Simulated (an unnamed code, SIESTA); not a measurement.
A SIESTA input for a self-consistent single point of a (001) slab of Y (cut from a parent of space group no. 194; 4 atoms in the cell) (DFT, GGA PBE, numerical atomic orbitals DZP, PseudoDojo PBE standard norm-conserving potentials (rewritten from UPF to PSML)):

```
# files in the folder: Y.psml (PseudoDojo PBE standard)
SystemName  Y
SystemLabel siesta

NumberOfAtoms                4
NumberOfSpecies              1
%block ChemicalSpeciesLabel
  1 39 Y
%endblock ChemicalSpeciesLabel
LatticeConstant              1.0 Bohr
%block LatticeVectors
     6.873910904    0.000000000    0.000000000
    -3.436956397    5.952981223    0.000000000
     0.000000000    0.000000000   46.748989734
%endblock LatticeVectors
AtomicCoordinatesFormat      Ang
%block AtomicCoordinatesAndAtomicSpecies
     0.000000000    0.000000000   16.738489655  1
     0.000000000    0.000000000   10.912795551  1
    -0.000002152    2.100122383    8.000010345  1
     1.818760152    1.050059617   13.825704449  1
%endblock AtomicCoordinatesAndAtomicSpecies

XC.functional                GGA
XC.authors                   PBE
PAO.BasisSize                DZP
PAO.EnergyShift              0.005 Ry
MeshCutoff                   400 Ry
%block kgrid.MonkhorstPack
   10   0   0  0.0
    0  10   0  0.0
    0   0   1  0.0
%endblock kgrid.MonkhorstPack
OccupationFunction           MP
OccupationMPOrder            0
ElectronicTemperature        2320.9 K

MaxSCFIterations             150
SCF.Mixer.Method             Pulay
SCF.Mixer.Weight             0.1
SCF.Mixer.History            8
SCF.DM.Tolerance             1.0E-05
Diag.ParallelOverK           true
WriteForces                  true
```

Question: Give the unnamed-code input for the same structure, mesh, smearing and functional.

Answer: One input that does it (others would too):

Unnamed-code input:
```yaml
# Y
crystal:
  lattice:
    - [3.637517, 0.000000, 0.000000]
    - [-1.818759, 3.150182, 0.000000]
    - [0.000000, 0.000000, 24.738500]
  atoms:
    - { symbol: Y, position: [0.000000, 0.000000, 0.676617] }
    - { symbol: Y, position: [0.000000, 0.000000, 0.441126] }
    - { symbol: Y, position: [0.333333, 0.666667, 0.323383] }
    - { symbol: Y, position: [0.666667, 0.333333, 0.558874] }
basis:
  ecutwfc: 420.0
kpoints:
  mp_grid:
    grid: [10, 10, 1]
hamiltonian:
  xc: pbe
  pseudopotentials:
    paw: { folder: ./paw }
    kind: paw
scf:
  occupations:
    method: gaussian
    width: 0.2
output:
  forces: true
  eigenvalues: true
  stress: true
```

Basis settings and potentials, where a program has them, do not carry over. This input uses DFT, PBE, plane waves, PAW files.

The starting cell was generated: these elements placed on a structure prototype, without a prior relaxation; it need not be a known phase or ordering of this composition. The slab is cut from that crystal, and its faces are unrelaxed. Its lattice was rescaled in the plane by a random factor within 2.5 % of one.
